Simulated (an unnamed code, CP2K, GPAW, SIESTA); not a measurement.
**Code comparison for NiO2 (P-3m1, 3 atoms in the cell)**

Band-structure calculation.

```
NiO2
1.0
    2.72993     0.00000     0.00000
   -1.36496     2.36419     0.00000
    0.00000     0.00000     4.50466
Ni O
1 2
Direct
  0.00000   0.00000   0.50000
  0.66667   0.33333   0.70604
  0.33333   0.66667   0.29396
```

Shared settings, as the unnamed code writes them: kpoints.mp_grid.grid = 11 11 6; scf.occupations.method = fixed. Potentials and cutoffs stand in the table.

| code | model | gap along the path (eV) | smallest direct gap (eV) | cutoff |
|---|---|---|---|---|
| CP2K | LDA (Pade form), GPW, DZVP-MOLOPT-SR-GTH basis, GTH-PADE potentials (GTH_POTENTIALS) | 1.07 | 1.40 | grid 600 Ry |
| SIESTA | LDA PW92, numerical atomic orbitals DZP, PseudoDojo LDA standard norm-conserving potentials (rewritten from UPF to PSML) | 0.99 | 1.32 | grid 300 Ry |
| GPAW | LDA (Perdew-Wang 92), GPAW PAW datasets LDA (gpaw-data 1.0.1) | 1.13 | 1.47 | 950 eV |
| unnamed code | LDA (PW92), PAW files made with PBE | 1.07 | 1.40 | default |

The spread over the programs that give each value: gap along the path within 0.14 eV; smallest direct gap within 0.15 eV. Both are read along high-symmetry lines, which miss the band edges: on the 11 × 11 × 6 mesh the gap is smaller, 0.89 eV in CP2K, 0.81 eV in SIESTA, 0.93 eV in GPAW and 0.90 eV in the unnamed code.

CP2K and SIESTA use small atom-centred bases, whose incompleteness enters pressures, forces and empty levels differently from a plane-wave cutoff.

The starting cell comes from a database of computed structures (which also holds hypothetical and non-ambient phases and stackings), without a prior relaxation at this level. Its lattice was rescaled by a random factor within 2.5 % of one.

Left out of this page: Quantum ESPRESSO and FLEUR (not drawn, or without a comparable value).

Keys are those of the unnamed code.
